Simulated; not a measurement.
Here is the system:

```xyz
2
Lattice="0.0574 2.8283 2.8283 2.8283 0.0574 2.8283 2.8283 2.8283 0.0574" Properties=species:S:1:pos:R:3 pbc="T T T"
Ga     0.0084     0.0084     0.0084
As     1.4201     1.4201     1.4201
```

Computed with r2SCAN with spin-orbit coupling, rigid bands (plane waves, PAW). Condition of this run: biaxial stress in (111) of 3.6 GPa (compression positive) (the target of the relaxation). Cell: cell and atoms relaxed with PBEsol, then loaded as said.

**Question.** Predict the conductivity mass of dilute electrons at 300 K along a cubic axis (n e² τ/σ_xx).

**Answer.** 0.076 mₑ, the same for x, y and z. The stress makes the tensor anisotropic all the same: electrons are lighter along [111] than in the (111) plane.

**Question.** What conductivity effective mass, taken the same way along a cubic axis, do dilute holes have at 300 K?

**Answer.** 0.27 mₑ. Holes are much heavier along [111] than in the (111) plane.

**Question.** And the band gap?

**Answer.** 1.01 eV at this level; semilocal functionals usually fall short of the measured gap.

Rigid bands, one relaxation time for all states, no polarons. Geometry: cell and atoms relaxed with PBEsol.
